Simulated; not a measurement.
Structures of equal composition on the (111)B surface of zinc-blende InP (P plane on top): 2x2 Al adatom at H3; 2x2 Al adatom at T4. The slabs share one bottom face, and each structure is named by its start. These are constructed structures in small cells; real faces may alloy, dewet or reconstruct in larger ones, and not all known structures of the face are among them. Slabs of about 14 Å with all that they carry, Fermi-Dirac smearing of 0.025 eV. Bottom of the slabs: H caps. Relaxed from the named starts with such symmetry as they have, on meshes of like density; energies extrapolated to zero smearing; no spin-orbit coupling, no U. Spin-polarised runs, if any, are marked in brackets, and their order is one that fits the cell; the others ran without spin. Where a second, spin-polarised start was run, the lower counts.

Host crystal: zinc-blende InP, with a band gap (PBE, scalar-relativistic without spin-orbit coupling).

All values below come from r2SCAN, at the PBE geometry (plane waves to 500 eV, PAW).

Problem. Rank these by energy per 1x1 cell (lowest first), as r2SCAN, at the PBE geometry gives it.

Solution. 2x2 Al adatom at H3 (0.000 eV, gap 0.24 eV on the mesh), 2x2 Al adatom at T4 (0.095 eV, gap 0.83 eV on the mesh)
